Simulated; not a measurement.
One base run on CsPbBr3 (Pnma, 20 atoms in the cell) and variants with one to three settings moved

```xyz
20
Lattice="8.3338 0.0000 0.0000 0.0000 11.7102 0.0000 0.0000 0.0000 7.9860" Properties=species:S:1:pos:R:3 pbc="T T T"
Cs     3.6655     2.9276     4.1484
Cs     4.6683     8.7827     3.8377
Cs     0.5014     8.7827     0.1553
Cs     7.8324     2.9276     7.8307
Pb     0.0000     5.8551     3.9930
Pb     4.1669     5.8551     0.0000
Pb     4.1669     0.0000     0.0000
Pb     0.0000     0.0000     3.9930
Br     8.2816     8.7827     4.4695
Br     0.0522     2.9276     3.5165
Br     4.2191     2.9276     0.4765
Br     4.1147     8.7827     7.5095
Br     1.6753     0.3712     6.4111
Br     6.6585    11.3390     1.5749
Br     2.4916    11.3390     2.4181
Br     5.8422     0.3712     5.5680
Br     5.8422     5.4839     5.5680
Br     2.4916     6.2263     2.4181
Br     6.6585     6.2263     1.5749
Br     1.6753     5.4839     6.4111
```

Base run A: the program with PBE, PAW files, self-consistent single point.

Its settings: basis.ecutwfc = 420 eV; kpoints.mp_grid.grid = 2 1 2; hamiltonian.xc = pbe; hamiltonian.pseudopotentials = {kind: paw} (the program's default PAW files); scf.occupations.method = gaussian; scf.occupations.width = 0.02 eV.

The starting cell comes from a database of computed structures (which also holds hypothetical and non-ambient phases and stackings), without a prior relaxation at this level. Its lattice was rescaled by a random factor within 2.5 % of one. Spin-orbit coupling is off except in run D. The program's pressure includes its estimate of the finite-basis (Pulay) stress.

ΔF is the free energy per atom less that of run A. A dash stands where there is no value to compare (another energy zero or no entropy term, no result, no spin, no clean gap, or a mesh too coarse for one). Absolute energies have different zeros for different potentials, functionals, Hubbard and dispersion terms and are not compared across them.

Run A gave: pressure (GPa) 2.10; largest force (eV/Å) 0.270; gap on the mesh (eV) 1.862; k-points 4.

Runs:
- B: kpoints.mp_grid.shift: default → 0 0 0.5
- C: hamiltonian.xc: pbe → rpbe; hamiltonian.dispersion: default → d3bj [RPBE-D3BJ]
- D: hamiltonian.pseudopotentials: {kind: paw} (the program's default PAW files) → {kind: paw_fr}; magnetization.noncollinear: default → true; magnetization.spin_orbit: default → true [PBE with spin-orbit coupling]
- E: scf.convergence.dr2_threshold: default (1e-07 eV) → 0.1 eV
- F: crystal.symmetry.detect: default → false
- G: scf.mixing.algorithm: default (the program chose MSR1) → broyden; scf.mixing.ndim: default → 4
- H: scf.self_checks: default → high

Q: What does run C change against A?

A: The pressure goes from 2.10 to -3.18 GPa, the largest force goes from 0.270 to 0.255 eV/Å and the gap on the mesh goes from 1.862 to 1.968 eV.

Q: What does run D change against A?

A: The pressure hardly changes (2.10 to 2.06 GPa), the largest force moves little (0.270 to 0.275 eV/Å) and the gap on the mesh goes from 1.862 to 0.760 eV.

Q: What does run B change against A?

A: The free energy goes down by 6.0 meV/atom, the pressure goes from 2.10 to 1.99 GPa, the largest force hardly changes (0.270 to 0.274 eV/Å) and the gap on the mesh goes from 1.862 to 2.441 eV. The shifted mesh leaves out Γ, where this phase has its direct gap, so the wider gap is an artefact of the mesh and not a change in the material.

```json
[
 {"run": "A", "ΔF (meV/atom)": "0.00", "pressure (GPa)": "2.10", "largest force (eV/Å)": "0.270", "gap on the mesh (eV)": "1.862", "k-points": "4"},
 {"run": "B", "ΔF (meV/atom)": "-6.0", "pressure (GPa)": "1.99", "largest force (eV/Å)": "0.274", "gap on the mesh (eV)": "2.441", "k-points": "2"},
 {"run": "C", "ΔF (meV/atom)": "–", "pressure (GPa)": "-3.18", "largest force (eV/Å)": "0.255", "gap on the mesh (eV)": "1.968", "k-points": "4"},
 {"run": "D", "ΔF (meV/atom)": "–", "pressure (GPa)": "2.06", "largest force (eV/Å)": "0.275", "gap on the mesh (eV)": "0.760", "k-points": "4"},
 {"run": "E", "ΔF (meV/atom)": "0.09", "pressure (GPa)": "2.12", "largest force (eV/Å)": "0.271", "gap on the mesh (eV)": "1.864", "k-points": "4"},
 {"run": "F", "ΔF (meV/atom)": "0.00", "pressure (GPa)": "2.10", "largest force (eV/Å)": "0.270", "gap on the mesh (eV)": "1.862", "k-points": "4"},
 {"run": "G", "ΔF (meV/atom)": "0.00", "pressure (GPa)": "2.10", "largest force (eV/Å)": "0.270", "gap on the mesh (eV)": "1.862", "k-points": "4"},
 {"run": "H", "ΔF (meV/atom)": "0.00", "pressure (GPa)": "2.10", "largest force (eV/Å)": "0.270", "gap on the mesh (eV)": "1.862", "k-points": "4"}
]
```

Keys are those of the program.
